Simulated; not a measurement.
The parent structure is NaI in the rock salt structure (space group Fm-3m, No. 225; a = 6.5290 Å). Axes: x, y, z lie along the cube axes.

Level of theory: PBE, no spin-orbit coupling.

A first run, uniaxial strain ε_zz = +1.76 %, gives secant values C11 ≈ 26 GPa and C12 ≈ 7.6 GPa from its stress. A second run applies biaxial strain −1.24 %, plane normal [001], relaxed out of plane.

### Question
What does linear elasticity predict for −ε⊥/ε∥ in the second run, and what does the run give?

### Answer
Linear elasticity: 2 C12/C11 = 0.58. The run gives 0.55; any difference comes from nonlinear terms at these strains and numerical noise.

Stability against distortions was not tested.
